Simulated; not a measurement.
# Response to strain in LiCl

The reference is LiCl in the rock salt structure (space group Fm-3m, No. 225; a = 5.0642 Å). Axes: x, y, z lie along the cube axes.

Strains are applied to the cell and any free atomic positions relax; under biaxial strain the out-of-plane vector relaxes too.

Level of theory: PBEsol/PAW, no SOC.

Notes on the quantities. energy relative to the base: free energy F.

```tsv
variant	electron mass	energy relative to the base	ratio −ε⊥/ε∥
base	0.46 mₑ (at Γ)	0 meV/atom	–
biaxial strain −2.08 %, plane normal [111], relaxed out of plane	0.44 mₑ out of plane, 0.48 mₑ in plane (at Γ)	…	…
biaxial strain −1.67 %, plane normal [111], relaxed out of plane	0.44 mₑ out of plane, 0.48 mₑ in plane (at Γ)	+2.3 meV/atom	0.52
biaxial strain −1.25 %, plane normal [111], relaxed out of plane	–	+1.3 meV/atom	0.52
biaxial strain −0.83 %, plane normal [111], relaxed out of plane	0.46 mₑ (at Γ)	+0.6 meV/atom	0.52
biaxial strain −0.42 %, plane normal [111], relaxed out of plane	0.46 mₑ (at Γ)	+0.1 meV/atom	–
biaxial strain +0.42 %, plane normal [111], relaxed out of plane	0.46 mₑ (at Γ)	+0.1 meV/atom	–
biaxial strain +0.83 %, plane normal [111], relaxed out of plane	0.46 mₑ (at Γ)	+0.5 meV/atom	0.52
biaxial strain +1.25 %, plane normal [111], relaxed out of plane	0.46 mₑ (at Γ)	+1.2 meV/atom	0.52
biaxial strain +2.08 %, plane normal [111], relaxed out of plane	0.48 mₑ out of plane, 0.45 mₑ in plane (at Γ)	+3.2 meV/atom	0.52
```

Task: Fill in the withheld entries from the trend.

Result: 
- biaxial strain −2.08 %, plane normal [111], relaxed out of plane, energy relative to the base: +3.6 meV/atom
- biaxial strain −2.08 %, plane normal [111], relaxed out of plane, ratio −ε⊥/ε∥: 0.53

The levels and masses belong to the bands next to the band gap. Masses are band curvatures over ±0.01 Å⁻¹ around the edge. Whether these cells are dynamically stable was not tested.
